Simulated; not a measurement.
## Stackings of Sb2Te3 on MgI2

Shifts are of the upper layer in fractions of its own cell; each row is held in its registry by symmetry or ends near it. The vacuum step is the top level less the bottom one. Sheets (MgI2 octahedral (1T); layers strained to one cell).

Computed with PBE+D3(BJ) (plane waves to 420 eV, PAW). No spin–orbit coupling; with elements this heavy it can move edges by tenths of an eV. A dipole correction is on.

```tsv
registry and contact	space group	spacing (Å)	energy over the lowest (meV/Å²)	vacuum step (eV)	PBE gap (eV)
antiparallel, no shift; facing atoms over hollows or bridges	P3m1	3.32	0.0	+0.12	1.07
antiparallel, shifted by (1/3,2/3); facing atoms over hollows or bridges	P3m1	3.34	0.5	+0.15	1.07
antiparallel, shifted by (2/3,1/3); facing Te atop I	P3m1	4.00	5.8	+0.11	1.06
parallel, no shift; facing Te atop I	P3m1	4.00	5.9	+0.11	1.06
parallel, shifted by (1/3,2/3); facing atoms over hollows or bridges	P3m1	3.31	0.3	+0.15	1.07
parallel, shifted by (2/3,1/3); facing atoms over hollows or bridges	P3m1	3.33	0.0	+0.13	1.07
```
